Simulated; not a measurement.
## Point defect O_N in an ordered model of Mo2N (I4_1/amd)

Level of theory: PBE, PAW (plane waves to 420 eV). Cell and caveats: 48-site cell; 4×4×5 shifted k-points; start: the N site; not converged in cell size; the relaxation kept the symmetry of the starting site; flagged in the runs: a host that isn't quite at rest in this cell.

Neighbours after relaxation, in Å: of the O atom: Mo 2.13, Mo 2.13, Mo 2.21, Mo 2.21, Mo 2.21, Mo 2.21.

```csv
charge,moment (μB),largest move off a lattice site (Å)
0,not spin-polarised,0.14
```

Flagged in the runs: a host that isn't quite at rest in this cell.

All states together cost roughly 50 core-minutes.
